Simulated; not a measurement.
Consider La2O3 (space group P-3m1, No. 164).

La2O3 is taken in the trigonal space group P-3m1 (No. 164), Pearson symbol hP5. Cell: a = b = 3.9061 Å, c = 6.0400 Å, α = β = 90.00°, γ = 120.00°. La on 2d is coordinated by 4 O at 2.349–2.420 Å and 3 O at 2.699 Å. O1 on 1a sees 6 La at 2.699 Å (octahedral). O2 on 2d sees 4 La at 2.349–2.420 Å (tetrahedral). (Neighbours: up to the widest gap in distance over summed covalent radii, below 1.35, at either atom; cation-cation and far metal-metal contacts left out.)

The other end (x = 1) is La₂S₃ (space group P-3m1, No. 164; a hypothetical phase, not in the database extracts checked): 25.55 Å³/atom, gap 2.11 eV; this end may not be an ambient phase.

Level of theory: DFT with PBEsol, PAW potentials and a 420 eV plane-wave cutoff, spin-orbit coupling left out.

Base values:

```
Item               Result
---------------  --------
Volume per atom  15.96 Å³
```

The change: S replaces 66.7 % of the O, ordered in a cell of 5 atoms (starting symmetry P-3m1), with cell and atoms relaxed within that symmetry. The ordering is hypothetical: S takes both tetrahedral 2d sites and O keeps only the octahedral 1a site.

Starting cell:

```xyz
5
Lattice="-2.1852 -3.7848 0.0000 -2.1852 3.7848 0.0000 0.0000 0.0000 -6.7578" Properties=species:S:1:pos:R:3 pbc="T T T"
La    -2.1852    -1.2616    -5.0997
La    -2.1852     1.2616    -1.6581
O      0.0000     0.0000     0.0000
S     -2.1852    -1.2616    -2.3922
S     -2.1852     1.2616    -4.3656
```

### Question
Predict the new hole mass.

### Answer
The hole mass comes out as 0.50 mₑ along c, 0.66 mₑ across (at Γ).

### Question
What does the calculation give for the mixing energy after the change?

### Answer
The mixing energy amounts to +0.402 eV/atom (against a hypothetical La₂S₃ end). It belongs to this ordering, which leaves O on a stretched octahedral site with La at 2.88 Å, and isn't the general cost of mixing O and S.

### Question
How does this affect the volume per atom?

### Answer
The volume per atom increases by 5.99 Å³ (15.96 Å³ → 21.95 Å³).

Each cell is one ordered arrangement of few atoms, which overstates ordering effects compared with a random alloy. Effective masses come from finite differences of ±0.01 Å⁻¹. Stability against distortions was not tested.
